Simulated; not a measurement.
The parent structure is AgBr in the rock salt structure (space group Fm-3m, No. 225; a = 5.785 Å). Axes: x, y, z lie along the cube axes.

Computed with r2SCAN/PAW, spin-orbit coupling left out.

A first run, uniaxial strain ε_yy = +1.39 %, gives secant values C11 ≈ 60 GPa and C12 ≈ 33 GPa from its stress. A second run applies isotropic strain +1.50 %.

Question: What does linear elasticity predict for the bulk modulus −ΔP/(ΔV/V₀) in the second run, and what does the run give?

Answer: Linear elasticity: (C11 + 2 C12)/3 = 42 GPa. The run gives 39 GPa; any difference comes from nonlinear terms at these strains and numerical noise.

Stability against distortions was not tested.
